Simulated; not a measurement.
# (CdO)6/(ZrN)6 rock salt (001) superlattice on CdO

A (001) superlattice of 6 layers of CdO and 6 of ZrN (both in the rock salt type), in-plane lattice that of CdO; the cell holds Cd6O6Zr6N6.

Level of theory: PBE (plane waves to 420 eV, PAW). No spin–orbit coupling. Its k-point mesh 11×11×2, Fermi–Dirac width 0.05 eV.

* **period**: 28.39 Å
* **in-plane lattice vector**: 3.371 Å
* **strain of bulk ZrN held on this lattice, in plane and along the normal**: +3.75 %, then -1.64 %
* **band offsets**: not given, since ZrN is a metal and has no gap whose edges could be lined up with those of CdO; its planes also pair in this thin layer, so that its middle isn't like the bulk

```xyz
24
Lattice="3.3711 0.0000 0.0000 0.0000 3.3711 0.0000 0.0000 0.0000 28.3870" Properties=species:S:1:pos:R:3 pbc="T T T"
Cd     0.0000     0.0000     0.0864
O      1.6856     1.6856    -0.2526
Cd     1.6856     1.6856     2.5303
O      0.0000     0.0000     2.3879
Cd     0.0000     0.0000     4.9160
O      1.6856     1.6856     4.8944
Cd     1.6856     1.6856     7.3031
O      0.0000     0.0000     7.3247
Cd     0.0000     0.0000     9.6888
O      1.6856     1.6856     9.8311
Cd     1.6856     1.6856    12.1326
O      0.0000     0.0000    12.4716
Zr     0.0000     0.0000    14.6350
N      1.6856     1.6856    14.6545
Zr     1.6856     1.6856    16.9310
N      0.0000     0.0000    16.8678
Zr     0.0000     0.0000    19.1587
N      1.6856     1.6856    19.1922
Zr     1.6856     1.6856    21.4474
N      0.0000     0.0000    21.4138
Zr     0.0000     0.0000    23.6750
N      1.6856     1.6856    23.7382
Zr     1.6856     1.6856    25.9710
N      0.0000     0.0000    25.9515
```
